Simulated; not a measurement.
# PBE against r2SCAN: Te, Te → Ge

Take Te (space group P3_121, No. 152; a = 4.521 Å, c = 5.955 Å; made of chains) as the base.

(Cell as relaxed with PBE.)

Levels (PAW, earlier PAW set): PBE (420 eV, without spin-orbit coupling); r2SCAN (500 eV, spin-orbit coupling left out).

Each level relaxes its own structure.

| base | PBE | r2SCAN |
|---|---|---|
| volume per atom | 35.14 Å³ | 36.44 Å³ |
| lattice parameter a | 8.544 bohr | 8.737 bohr |
| band gap | 0.23 eV | 0.54 eV |

The change: Ge takes the place of Te on all its sites, then cell and atoms are relaxed.

| quantity | PBE | r2SCAN |
|---|---|---|
| band gap | zero | ___ |
| volume per atom | 19.95 Å³ | ___ |
| space group | Pm-3m (No. 221) | ___ |

**Question.** What does r2SCAN give?

**Answer.** 
- band gap, r2SCAN: zero
- volume per atom, r2SCAN: 19.27 Å³
- space group, r2SCAN: Pm-3m (No. 221)

PBE's volume per atom lies 0.68 Å³ above r2SCAN's (3.5 %); the two agree on the band gap and space group. Neither level is exact; r2SCAN is the comparison here, not a measurement.

With Te present, leaving out spin-orbit coupling can change the band edges. No phonon test of stability was made. As relaxed here, Ge is a hypothetical phase, not in the database extracts checked. No dispersion term is included, though the crystal is made of layers, chains or molecules, so its spacings can come out too wide. A zero or small gap of Te can be the functional's error rather than a property of the material.
